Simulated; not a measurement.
```
CELL_PARAMETERS angstrom
      3.86032     0.00000     0.00000
     -1.93016     3.34314     0.00000
      0.00000     0.00000    28.51098
ATOMIC_POSITIONS crystal
  Si 0.00000 0.00000 0.99999
  Si 0.00000 0.00000 0.08366
  Si 0.66667 0.33333 0.11152
  Si 0.66667 0.33333 0.19451
  Si 0.33333 0.66667 0.22226
  Si 0.33333 0.66667 0.30532
  Si 0.00000 0.00000 0.33308
  Si 0.00000 0.00000 0.41608
  Si 0.66667 0.33333 0.44396
  Si 0.66667 0.33333 0.52756
  Si 0.00000 0.00000 0.55552
  Si 0.00000 0.00000 0.63911
  Si 0.66667 0.33333 0.66697
  Si 0.66667 0.33333 0.74990
  Si 0.33333 0.66667 0.77774
  Si 0.33333 0.66667 0.86141
  Si 0.66667 0.33333 0.88924
  Si 0.66667 0.33333 0.97216
```

Level of theory: PBE (plane waves to 420 eV, PAW). No spin–orbit coupling; PBE gaps are too small against experiment. Its k-point mesh 9×9×2, Fermi–Dirac width 0.01 eV.

Task: Which polytype is this, and how does it compare with the cubic form?

Result: Si 9H (hccchhchc), stacking ACBACACBC, hexagonality 44 %, space group P3m1 (a stacking that need not occur in nature); +3.5 meV/atom against 3C, layer spacing over a = 0.8206 (ideal 0.8165).
